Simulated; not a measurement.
This concerns the energy of the reaction as written. Reaction: 2 cell B → cell A + Al (fcc). The sign is products less reactants.

Cell A: the grain-boundary stack of cell B, doubled along a and with one atom missing at a boundary (a vacancy), composition Al59, 2.59 g/cm³, unstrained in plane, with a, b and their angle held at those of Al (fcc, Fm-3m); spin state with PBE: run without spin, k-point mesh 5×6×2.
```xyz
59
Lattice="8.0822 0.0000 0.0000 0.0000 6.3895 0.0259 0.0000 0.0788 19.7876" Properties=species:S:1:pos:R:3 pbc="T T T"
Al     1.4457     4.1498     0.8577
Al     3.4868     2.0422     0.7922
Al     1.4457     0.3403     1.7208
Al     3.4619     4.7432     2.5836
Al     1.4457     2.8201     3.1968
Al     1.4457     5.3865     4.4597
Al     3.4486     3.4878     5.1489
Al     3.3991     0.9624     3.7239
Al     1.4457     1.6029     5.7792
Al     3.4242     6.0195     6.2551
Al     1.4457     4.2273     7.5450
Al     3.4692     5.9766     8.8585
Al     3.4750     2.1370     7.5556
Al     1.4457     1.5505     9.3340
Al     3.4666     3.4693     9.9483
Al     3.4625     4.7334    18.9345
Al     1.4457     2.6857    18.4597
Al     3.3823     0.8826    17.7608
Al     1.4457     5.3341    17.1278
Al     3.4468     3.4147    16.4405
Al     3.4525     5.9947    15.1572
Al     1.4457     4.0833    14.5110
Al     1.4457     1.5065    15.7618
Al     3.4676     2.1586    13.8462
Al     1.4457     0.2434    13.1787
Al     3.4605     4.7202    12.5750
Al     1.4457     5.3411    10.6103
Al     1.4457     2.8131    11.8897
Al     3.4632     0.9042    11.3087
Al     5.4868     4.0920     0.8856
Al     7.4868     2.0422     0.7922
Al     5.4868     0.2801    19.3635
Al     5.4868     0.2925     2.1504
Al     7.5117     4.7432     2.5836
Al     5.4868     2.8094     3.2670
Al     5.4868     5.3293     4.6160
Al     7.5250     3.4878     5.1489
Al     7.5745     0.9624     3.7239
Al     5.4868     1.5529     5.7649
Al     7.5494     6.0195     6.2551
Al     5.4868     4.2455     7.5475
Al     7.5044     5.9766     8.8585
Al     7.4985     2.1370     7.5556
Al     5.4868     1.5391     9.3428
Al     7.5069     3.4693     9.9483
Al     7.5110     4.7334    18.9345
Al     5.4868     2.7975    18.3155
Al     7.5912     0.8826    17.7608
Al     5.4868     5.3301    16.9628
Al     7.5268     3.4147    16.4405
Al     7.5210     5.9947    15.1572
Al     5.4868     4.0629    14.4736
Al     5.4868     1.5074    15.7885
Al     7.5060     2.1586    13.8462
Al     5.4868     0.2390    13.1908
Al     7.5131     4.7202    12.5750
Al     5.4868     5.3426    10.6284
Al     5.4868     2.8057    11.8817
Al     7.5103     0.9042    11.3087
```

Cell B: a periodic stack of two mirrored fcc Al grains with grain boundaries between them, composition Al30, 2.60 g/cm³, unstrained in plane, with a, b and their angle held at those of Al (fcc, Fm-3m); spin state with PBE: run without spin, k-point mesh 11×7×3.
```
Al
1.0
    4.04111     0.00000     0.00000
    0.00000     6.38954    -0.01587
    0.00000    -0.04819    19.99123
Al
30
Direct
  0.35774   0.64214   0.04259
  0.85774   0.31386   0.04487
  0.35774   0.04334   0.97793
  0.35774   0.03373   0.10793
  0.85774   0.72833   0.13252
  0.35774   0.43106   0.16385
  0.35774   0.82726   0.23239
  0.85774   0.53680   0.26202
  0.85774   0.14060   0.19348
  0.35774   0.23953   0.29335
  0.85774   0.93413   0.31794
  0.35774   0.65400   0.38100
  0.85774   0.92452   0.44794
  0.85774   0.32572   0.38328
  0.35774   0.23133   0.47286
  0.85774   0.53290   0.50337
  0.85774   0.73653   0.95301
  0.35774   0.43497   0.92250
  0.85774   0.14112   0.88961
  0.35774   0.83498   0.85439
  0.85774   0.53607   0.82608
  0.85774   0.93601   0.76083
  0.35774   0.63397   0.72854
  0.35774   0.23669   0.79210
  0.85774   0.33390   0.69733
  0.35774   0.03186   0.66505
  0.85774   0.73117   0.63377
  0.35774   0.82674   0.53626
  0.35774   0.43179   0.59979
  0.85774   0.13289   0.57148
```

Reference: Al (fcc, Fm-3m), 1 atom in the cell, a perfect crystal on lattice vectors that match the other cells', k-point mesh 11×7×70 on the run's own vectors.

Plane-wave PAW calculations with the program, its default PAW set, cutoff 420 eV, 500 eV for r2SCAN. The structures are at rest with PBE, within the held lattices; other levels are single points on them. Neutral cells; Fermi-Dirac smearing of at most 0.10 eV in the solids, energies taken to zero width. The lattices are those relaxed with PBE or held as stated, so at other levels the solids can be strained, which adds to the spread. Larger cells are relaxed from a start prepared with the learned potential CHGNet, on a coarser mesh till forces fall under 0.03 eV/Å, which some starts already meet. A dispersion term (D3(BJ), or D4 for r2SCAN) was computed beside these levels and is taken off wherever the name lacks it. Static lattices, no vibrational contributions. Cells are local rest points, mostly with their start's symmetry. Values are for these cell sizes. The cells' k-point meshes differ in density, so the last digit is unsettled. Cell A has symmetry Pm and got no random move, so less symmetric positions, which may lie lower, weren't tried. Cell B has symmetry P2₁/m and got no random move, so less symmetric positions, which may lie lower, weren't tried.

Levels: PBE, PBE+D3(BJ), LDA, PBEsol, r2SCAN, r2SCAN+D4.

**Question.** Do the levels agree on the sign?

**Answer.** uphill: PBE (0.37), PBE+D3(BJ) (0.49), LDA (0.41), PBEsol (0.42), r2SCAN (0.41), r2SCAN+D4 (0.44) (values in eV; within 0.10 eV of zero counts as too close to call). The levels span 0.12 eV, from PBE (0.37) to PBE+D3(BJ) (0.49).
